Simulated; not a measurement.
## (AlSb)6/(GaSb)6 zinc blende (001) superlattice on AlSb +2.0%

A (001) superlattice of 6 double layers of AlSb and 6 of GaSb (both in the zinc blende type), in-plane lattice that of AlSb strained by +2 %; the cell holds Al6Sb12Ga6.

The numbers are results of PBE (plane waves to 420 eV, PAW), not measurements. Spin–orbit coupling is left out; with elements this heavy it can move edges by tenths of an eV. Its k-point mesh 7×7×1, Fermi–Dirac width 0.01 eV.

* **period**: 36.56 Å
* **in-plane lattice vector**: 4.492 Å
* **strain of bulk AlSb held on this lattice, in plane and along the normal**: +2.04 %, then -1.97 %
* **strain of bulk GaSb held on this lattice, in plane and along the normal**: +2.21 %, then -2.05 %
* **PBE gap of the superlattice over the mesh and listed points off it**: 0.13 eV

```xyz
24
Lattice="4.4916 0.0000 0.0000 0.0000 4.4916 0.0000 0.0000 0.0000 36.5640" Properties=species:S:1:pos:R:3 pbc="T T T"
Al     0.0000     0.0000     0.0006
Sb     2.2458     0.0000     1.5269
Al     2.2458     2.2458     3.0522
Sb     0.0000     2.2458     4.5777
Al     0.0000     0.0000     6.1028
Sb     2.2458     0.0000     7.6281
Al     2.2458     2.2458     9.1533
Sb     0.0000     2.2458    10.6784
Al     0.0000     0.0000    12.2039
Sb     2.2458     0.0000    13.7292
Al     2.2458     2.2458    15.2555
Sb     0.0000     2.2458    16.7762
Ga     0.0000     0.0000    18.3031
Sb     2.2458     0.0000    19.8234
Ga     2.2458     2.2458    21.3446
Sb     0.0000     2.2458    22.8664
Ga     0.0000     0.0000    24.3883
Sb     2.2458     0.0000    25.9101
Ga     2.2458     2.2458    27.4319
Sb     0.0000     2.2458    28.9538
Ga     0.0000     0.0000    30.4755
Sb     2.2458     0.0000    31.9967
Ga     2.2458     2.2458    33.5170
Sb     0.0000     2.2458    35.0439
```
